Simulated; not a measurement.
A 96-atom cell of Ti on the Hf site in polar orthorhombic HfO2, charge 0, off equilibrium (a step of a relaxation). The numbers are results of PBE, PAW (plane waves to 420 eV), not measurements. 2×2×2 shifted k-points, no spin polarisation. The relaxation began from host sites, with small random moves.

```
96
Lattice="10.588 0.000 0.000 0.000 10.138 0.000 0.000 0.000 10.202" Properties=species:S:1:pos:R:3 pbc="T T T"
Ti     0.179     1.292     1.337
Hf     2.513     1.366     3.828
Hf     2.849     3.770     1.309
Hf     5.116     3.722     3.865
O      0.693     0.397     3.158
O      1.210     2.702    -0.009
O      1.434     2.780     2.618
O      1.883     0.341     0.559
O      3.355     4.725     3.134
O      3.857     2.353     0.052
O      4.079     2.345     2.606
O      4.588     4.722     0.594
Hf     0.169     1.343     6.427
Hf     2.450     1.296     8.965
Hf     2.811     3.720     6.419
Hf     5.116     3.727     8.973
O      0.760     0.371     8.220
O      1.214     2.718     5.155
O      1.438     2.717     7.694
O      1.939     0.348     5.687
O      3.357     4.719     8.248
O      3.853     2.350     5.151
O      4.085     2.353     7.702
O      4.575     4.722     5.696
Hf     0.164     6.419     1.322
Hf     2.482     6.419     3.867
Hf     2.800     8.734     1.337
Hf     5.121     8.780     3.870
O      0.710     5.418     3.147
O      1.206     7.787     0.046
O      1.436     7.797     2.605
O      1.941     5.413     0.585
O      3.362     9.788     3.138
O      3.854     7.418     0.041
O      4.072     7.417     2.601
O      4.585     9.803     0.593
Hf     0.164     6.416     6.424
Hf     2.475     6.412     8.979
Hf     2.826     8.787     6.417
Hf     5.126     8.791     8.980
O      0.711     5.418     8.249
O      1.214     7.793     5.139
O      1.426     7.798     7.700
O      1.940     5.410     5.685
O      3.361     9.803     8.238
O      3.854     7.412     5.154
O      4.081     7.424     7.698
O      4.576     9.801     5.697
Hf     5.469     1.347     1.329
Hf     7.753     1.373     3.819
Hf     8.066     3.704     1.287
Hf    10.374     3.724     3.915
O      5.999     0.345     3.138
O      6.513     2.729     0.050
O      6.724     2.716     2.601
O      7.244     0.341     0.649
O      8.659     4.733     3.139
O      9.177     2.307     0.007
O      9.422     2.318     2.574
O      9.836     4.743     0.548
Hf     5.469     1.341     6.422
Hf     7.743     1.298     8.988
Hf     8.117     3.715     6.430
Hf    10.440     3.688     8.928
O      5.999     0.338     8.245
O      6.513     2.719     5.143
O      6.723     2.721     7.691
O      7.220     0.344     5.696
O      8.659     4.725     8.236
O      9.147     2.343     5.144
O      9.372     2.353     7.694
O      9.881     4.734     5.692
Hf     5.468     6.424     1.328
Hf     7.761     6.422     3.876
Hf     8.155     8.792     1.364
Hf    10.421     8.777     3.930
O      6.004     5.416     3.149
O      6.508     7.791     0.038
O      6.719     7.795     2.600
O      7.228     5.418     0.597
O      8.637     9.817     3.088
O      9.151     7.410     0.053
O      9.370     7.417     2.605
O      9.905     9.776     0.542
Hf     5.460     6.421     6.428
Hf     7.768     6.424     8.981
Hf     8.117     8.780     6.421
Hf    10.421     8.840     9.003
O      6.004     5.407     8.235
O      6.499     7.789     5.145
O      6.724     7.788     7.706
O      7.233     5.405     5.690
O      8.645     9.796     8.241
O      9.149     7.422     5.145
O      9.377     7.411     7.691
O      9.877     9.796     5.683
```

Task: Which atoms (counted from 1) feel the largest forces, and how much energy is released by the end of this relaxation?

Result: 
```csv
atom,Fx,Fy,Fz,size (eV/Å)
O84,0.32,1.55,1.30,2.05
Hf3,-0.94,-1.30,0.10,1.61
Hf51,1.59,-0.09,-0.18,1.60
Hf14,0.48,1.44,0.48,1.59
Hf52,0.94,-0.39,-1.14,1.52
O6,-0.37,-0.44,1.24,1.37
```
Relaxation lowers the energy by 1.04 eV.
